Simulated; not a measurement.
Start from ZnBr$_{2}$ in the fluorite structure (space group Fm-3m, No. 225; a = 6.691 Å; a hypothetical phase, not in the database extracts checked). Axes: x, y, z lie along the cube axes.

Computed with plane-wave PAW DFT at the r2SCAN level (unnamed code 500 eV), no spin-orbit coupling.

A first run, uniaxial strain ε_zz = −2.27 %, gives secant values C11 ≈ 150 GPa and C12 ≈ 3.3 GPa from its stress. A second run applies isotropic strain −1.16 %.

Problem. What does linear elasticity predict for the bulk modulus −ΔP/(ΔV/V₀) in the second run, and what does the run give?

Solution. Linear elasticity: (C11 + 2 C12)/3 = 52 GPa. The run gives 53 GPa; the two agree within the rounding of C11.

No phonon test of stability was made.
